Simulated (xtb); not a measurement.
xtb 6.7.1, GFN2-xTB: Mo(Cp)2(Cl)2 triplet ([Cl][Mo+2][Cl].c1cc[cH-]c1.c1cc[cH-]c1), charge 0, multiplicity 3, 23 atoms. The geometry is a generated start, not checked to be a minimum at this level.

```
Item                                                                                                           Result
------------------------  -------------------------------------------------------------------------------------------
method                                                                                                       GFN2-xTB
--acc                                                                                                     1 (default)
--etemp (K)                                                                                             300 (default)
detailed input (--input)  none: ANC optimiser, Lindh (1995) Hessian, microcycle=20, maxdispl=1.0, hlow=0.01 (default)
basis functions                                                                                                    80
valence electrons                                                                                                  70
```

```xyz
23

Mo    -0.4415     0.1648     0.0146
C      1.0390    -1.0253     1.2351
C      0.1720    -2.0285     0.6963
C     -1.0966    -1.8362     1.2486
C     -1.0561    -0.6947     2.0857
C      0.2813    -0.2011     2.1113
H      2.1211    -1.0566     1.1954
H      0.4778    -2.8645     0.0852
H     -1.9618    -2.4652     1.0903
H     -1.8525    -0.3871     2.7548
H      0.6727     0.5070     2.8252
C      0.2824     2.1326    -1.2379
C     -0.4604     1.2437    -2.0518
C      0.2394     0.0035    -2.1200
C      1.3907     0.1360    -1.2958
C      1.4004     1.4561    -0.7428
H      0.0340     3.1698    -1.0583
H     -1.2988     1.5278    -2.6773
H      0.0487    -0.7814    -2.8353
H      2.2377    -0.5397    -1.3016
H      2.2002     1.8925    -0.1633
Cl    -2.6882    -0.3733    -0.8117
Cl    -1.7415     2.0196     0.9531
```

Charge 0 and multiplicity 3 are set for this test and not shown to be the ground state. GFN-xTB has no spin term: --uhf 2 sets the occupations alone.

The structure is relaxed from this start with --opt LEVEL for the levels crude, sloppy, loose, lax, normal, tight, vtight, extreme, once each. Up to the end of the extreme run atoms move by at most 0.88 Å along an axis.

Which level is enough to come within 5 meV of the tightest end point?

lax: 37 cycles against 55, ending 0.49 meV above.

| level | cycles | energy above the extreme run (meV) | gradient norm (eV/Å) |
|---|---|---|---|
| crude | 8 | 230 | 0.44 |
| sloppy | 15 | 32 | 0.19 |
| loose | 22 | 19 | 0.11 |
| lax | 37 | 0.49 | 0.13 |
| normal | 39 | 0.11 | 0.024 |
| tight | 41 | 0.035 | 0.011 |
| vtight | 47 | 0.019 | 0.0073 |
| extreme | 55 | — | 0.0012 |
